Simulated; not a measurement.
A periodic cell of Be (hcp) whose third vector is tilted, so that it holds one planar fault; atoms relaxed along the normal.

```yaml
crystal:
  lattice:
    - [3.92270, 0.00000, 0.00000]
    - [0.00000, 3.56141, 0.00000]
    - [0.00000, 2.07749, 15.85339]
  atoms:
    - { symbol: Be, position: [0.00000, 0.45229, 0.93893] }
    - { symbol: Be, position: [0.33333, 0.95229, 0.93893] }
    - { symbol: Be, position: [0.50000, 0.96438, 0.06107] }
    - { symbol: Be, position: [0.83333, 0.46438, 0.06107] }
    - { symbol: Be, position: [0.00000, 0.92833, 0.12286] }
    - { symbol: Be, position: [0.33333, 0.42833, 0.12286] }
    - { symbol: Be, position: [0.50000, 0.88787, 0.19222] }
    - { symbol: Be, position: [0.83333, 0.38787, 0.19222] }
    - { symbol: Be, position: [0.00000, 0.84746, 0.26149] }
    - { symbol: Be, position: [0.33333, 0.34746, 0.26149] }
    - { symbol: Be, position: [0.50000, 0.80770, 0.32965] }
    - { symbol: Be, position: [0.83333, 0.30770, 0.32965] }
    - { symbol: Be, position: [0.00000, 0.76804, 0.39764] }
    - { symbol: Be, position: [0.33333, 0.26804, 0.39764] }
    - { symbol: Be, position: [0.50000, 0.72824, 0.46588] }
    - { symbol: Be, position: [0.83333, 0.22824, 0.46588] }
    - { symbol: Be, position: [0.00000, 0.68843, 0.53412] }
    - { symbol: Be, position: [0.33333, 0.18843, 0.53412] }
    - { symbol: Be, position: [0.50000, 0.64862, 0.60236] }
    - { symbol: Be, position: [0.83333, 0.14862, 0.60236] }
    - { symbol: Be, position: [0.00000, 0.60896, 0.67035] }
    - { symbol: Be, position: [0.33333, 0.10896, 0.67035] }
    - { symbol: Be, position: [0.50000, 0.56920, 0.73851] }
    - { symbol: Be, position: [0.83333, 0.06920, 0.73851] }
    - { symbol: Be, position: [0.00000, 0.52880, 0.80778] }
    - { symbol: Be, position: [0.33333, 0.02880, 0.80778] }
    - { symbol: Be, position: [0.50000, 0.48833, 0.87714] }
    - { symbol: Be, position: [0.83333, 0.98833, 0.87714] }
```

k-points: Γ-centred 10×11×3 mesh; occupations: Fermi-Dirac, 0.10 eV; spin polarisation not allowed. Spin-orbit coupling is left out.

Task: By how much is the crystal slipped, and what fault energy does PBE give against the unslipped cell?

Result: On the prismatic {11-20} plane the upper crystal moved by 7/12 of <0001>, a shift of (0.00, 2.08) Å; the fault energy is 4630 mJ/m² at the held height of the stack.
